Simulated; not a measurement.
## Alloy series in PbTiO3

Consider PbTiO₃ (space group P4mm, No. 99; a = 3.860 Å, c = 4.260 Å).

The other end (x = 1) is TiHgO₃ (space group P4mm, No. 99; a hypothetical phase, not in the database extracts checked): 11.91 Å³/atom, gap zero; this end may not be an ambient phase.

Hg replaces a fraction x of Pb; each row is one arrangement (x, atoms in the cell, starting space group or random), fully relaxed.

All numbers come from Kohn–Sham DFT with the PBEsol functional, run with PAW and 420 eV plane waves, no spin-orbit coupling.

Candidates:
(a) x(Hg) = 0.5, 10 atoms, I4mm
(b) x(Hg) = 0.5, 10 atoms, Amm2
(c) x(Hg) = 0.5, 10 atoms, P4mm

Base values:

The band gap comes out as 1.70 eV.

**Question.** Order them by band gap, lowest first.

**Answer.** (a) x(Hg) = 0.5, 10 atoms, I4mm (zero), (c) x(Hg) = 0.5, 10 atoms, P4mm (0.48 eV), (b) x(Hg) = 0.5, 10 atoms, Amm2 (1.66 eV)

Each cell is one ordered arrangement of few atoms, which overstates ordering effects compared with a random alloy. With Hg and Pb present, leaving out spin-orbit coupling can change the band edges. No phonon test of stability was made. No Hubbard U is applied, and correlation can decide whether such a compound is a metal. All final runs are without spin polarisation. The zero or small gap of Ti2HgPbO6 and TiHgO3 can change with the level of theory.
